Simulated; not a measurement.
```
BaTiO3
1.0
    4.01946     0.00000     0.00000
    0.00000     4.01946     0.00000
    0.00000     0.00000     4.01946
Ba Ti O
1 1 3
Direct
  0.00000   0.00000   0.00000
  0.50000   0.50000   0.50000
  0.00000   0.50000   0.50000
  0.50000   0.50000   0.00000
  0.50000   0.00000   0.50000
```

No spin polarisation.

0.649 electrons added to each cell, a density of 1.0×10^22 cm⁻³, with a uniform compensating background at fixed cell and a 300 K Fermi–Dirac width.

All numbers come from DFT with PBE, PAW potentials and a 420 eV plane-wave cutoff, no spin-orbit coupling, earlier PAW set. Settings: 12×12×12 k-points, 0.0259 eV Fermi–Dirac smearing.

**Question.** Estimate the Fermi level relative to the doped band's edge (positive inside the band; to 0.05 eV).

**Answer.** +0.60 eV.

**Question.** What is the computed gap between the valence and conduction bands in this doped cell, at the doped charge density? The undoped cell gives 1.79 eV.

**Answer.** 2.59 eV.

**Question.** Estimate the gap character.

**Answer.** Indirect, R → Γ.

Charged cell with a jellium background: band edges are those of the host's band count, energies are not comparable with the neutral cell, and many-body gap narrowing is missing. Whether these cells are dynamically stable was not tested. The final runs are not spin-polarised. The cell was made from BaTiO3 in the cubic perovskite structure (space group Pm-3m, No. 221) by this change: electrons 1.0×10^22 cm⁻³. Many cubic perovskites are stable only at high temperature; tilts and polar distortions were not tested. This is not the structure that BaTiO3 has at room temperature and ambient pressure.
